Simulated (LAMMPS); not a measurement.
Simulation of a free film of Si (diamond structure), 30 Å thick, normal along [111] of the conventional cell, 1152 atoms, heated at 2.5e+12 K/s.

Level of theory: classical MD, pair style tersoff, file SiC_1994.tersoff (LAMMPS).

Question: Give potential energy (eV/atom) against T (K) as the simulation yields it.

Answer: 
```
T (K)  potential energy (eV/atom)
-----  --------------------------
506.1                     -4.4568
556.7                     -4.4502
607.3                     -4.4429
657.9                     -4.4363
708.5                     -4.4294
759.1                     -4.4224
809.8                     -4.4148
860.4                     -4.4087
911.0                     -4.4004
961.6                     -4.3937
1012                      -4.3873
1063                      -4.3796
1113                      -4.3728
1164                      -4.3658
1215                      -4.3590
1265                      -4.3525
1316                      -4.3441
1366                      -4.3380
1417                      -4.3321
1468                      -4.3240
1518                      -4.3173
1569                      -4.3098
1620                      -4.3030
1670                      -4.2976
1721                      -4.2892
1771                      -4.2824
1822                      -4.2762
1873                      -4.2693
1923                      -4.2631
1974                      -4.2569
2024                      -4.2491
2075                      -4.2405
2126                      -4.2360
2176                      -4.2255
2227                      -4.2178
2277                      -4.2124
2328                      -4.2061
2379                      -4.1970
2429                      -4.1883
2480                      -4.1804
2530                      -4.1740
2581                      -4.1683
2632                      -4.1529
2682                      -4.1466
2733                      -4.1330
2784                      -4.1185
2834                      -4.0963
2885                      -4.0611
2935                      -3.9560
2986                      -3.7135
3037                      -3.6628
3087                      -3.6446
```
